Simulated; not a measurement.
Step by step: formation energy of V_Ag in Ag (fcc, Fm-3m)

This concerns the formation energy of V_Ag in Ag (fcc, Fm-3m). Reaction: 31 Ag (fcc) → cell A.

A: a supercell of 32 sites of Ag (fcc, Fm-3m) with one empty Ag site amid 12 Ag; spin state with PBE: run without spin.

Method: PAW, neutral cells at 0 K with nuclei at rest, on structures from PBE. The program runs with its default PAW set. Larger cells are relaxed from a start prepared with the learned potential CHGNet, on a coarser mesh till forces fall under 0.03 eV/Å, which some starts already meet. A dispersion term (D3(BJ), or D4 for r2SCAN) was computed beside these levels and is taken off wherever the name lacks it. Mesh and cell size may move defect energies by 0.1 eV or more. Cell A has symmetry Pm-3m and got no random move, so less symmetric positions, which may lie lower, weren't tried.

Total energies of the cells in eV, at zero smearing width. They compare only within one column; the weights balance every element.

```tsv
cell	atoms	weight	PBE
A: Ag:V_Ag	31	+1	-235306.37378
Ag (fcc)	32	−31/32	-242897.74674
```

PBE: (-235306.37378) − 31/32 × (-242897.74674) = 0.818 eV.

What follows from the PBE value: With the reservoirs of the reaction as written, and without entropy terms or charged states, the share of sites that hold the defect in equilibrium is exp(−0.82 eV/k_BT) = 7.4×10^-5 at 1000 K.
